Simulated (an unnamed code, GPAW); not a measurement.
An unnamed-code input for a self-consistent single point of In2Sb (P6_3/mmc, 6 atoms in the cell) (DFT, PBEsol, plane waves, PAW files made with PBE):

Unnamed-code input:
```yaml
# In2Sb
crystal:
  lattice:
    - [5.379900, 0.000000, 0.000000]
    - [-2.689950, 4.659130, 0.000000]
    - [0.000000, 0.000000, 6.722550]
  atoms:
    - { symbol: In, position: [0.666667, 0.333333, 0.250000] }
    - { symbol: In, position: [0.333333, 0.666667, 0.750000] }
    - { symbol: In, position: [0.000000, 0.000000, 0.500000] }
    - { symbol: In, position: [0.000000, 0.000000, 0.000000] }
    - { symbol: Sb, position: [0.666667, 0.333333, 0.750000] }
    - { symbol: Sb, position: [0.333333, 0.666667, 0.250000] }
kpoints:
  mp_grid:
    grid: [5, 5, 4]
hamiltonian:
  xc: pbesol
  pseudopotentials:
    paw: { folder: ./paw }
    kind: paw
scf:
  occupations:
    method: fermi_dirac
    width: 0.136
output:
  forces: true
  eigenvalues: true
  stress: true
```

**Question.** Write the same calculation as an input for GPAW.

**Answer.** One input that does it (others would too):

```python
from ase import Atoms
from ase.units import GPa
from gpaw import GPAW

atoms = Atoms(['In', 'In', 'In', 'In', 'Sb', 'Sb'],
              cell=[[5.379900, 0.000000, 0.000000],
                    [-2.689950, 4.659130, 0.000000],
                    [0.000000, 0.000000, 6.722550]],
              scaled_positions=[[0.666667, 0.333333, 0.250000],
                                [0.333333, 0.666667, 0.750000],
                                [0.000000, 0.000000, 0.500000],
                                [0.000000, 0.000000, 0.000000],
                                [0.666667, 0.333333, 0.750000],
                                [0.333333, 0.666667, 0.250000]],
              pbc=True)

calc = GPAW(mode={'name': 'pw', 'ecut': 600},
            xc='PBEsol',
            kpts={'size': (5, 5, 4), 'gamma': True},
            occupations={'name': 'fermi-dirac', 'width': 0.136},
            nbands=-10,
            convergence={'forces': 0.001},
            symmetry={'symmorphic': False, 'tolerance': 0.0005},
            maxiter=100)

atoms.calc = calc

energy = atoms.get_potential_energy()
print('Energy (eV):', round(energy, 6))
forces = atoms.get_forces()
print('Forces (eV/Ang):')
print(forces.round(5))
stress = atoms.get_stress()
print('Stress (GPa, Voigt):', (stress / GPa).round(4))
```

Basis settings and potentials, where a program has them, do not carry over. This input uses DFT PBEsol, plane waves, GPAW PAW datasets PBEsol (made by gpaw-setup). Both were run: pressure -2.70 GPa in the unnamed code and -2.98 in GPAW. The unnamed code's pressure is the one without its finite-basis correction.

On the unnamed code: the starting cell comes from a database of computed structures (which also holds hypothetical and non-ambient phases and stackings), without a prior relaxation at this level. The run gives no clean gap (levels at the Fermi energy touch, overlap or are partly filled at this smearing), which alone does not show that the compound is a metal.

On GPAW: the starting cell comes from a database of computed structures (which also holds hypothetical and non-ambient phases and stackings), without a prior relaxation at this level. The run gives no clean gap (levels at the Fermi energy touch, overlap or are partly filled at this smearing), which alone does not show that the compound is a metal.
